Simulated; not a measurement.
# A constructed model of the (111)B surface of 3C silicon carbide, C-terminated, (√3x√3)R30° B adatom at H3 (bottom of the slab: 3 H on 3 bottom sites)

The numbers are results of PBE (plane waves to 420 eV, PAW), not measurements.

Slab: 28 atoms, 10.6 Å thick at the start with caps and adatoms (thin: gaps and levels are the slab's own); k 6x6x1, smearing 0.025 eV, dipole-corrected; 6 atoms held, the rest relaxed; start symmetry kept, larger cells not searched; no spin, no spin-orbit, no U. It is one candidate, not shown to be the stable structure of the face.

| Property | Result |
|---|---|
| gap of the slab on its k-mesh | 1.66 eV |
| highest filled level below the top vacuum level | 6.32 eV |
| energy released by relaxation | 1.94 eV |
| cost | about 2.5 core-minutes (a rough figure) |
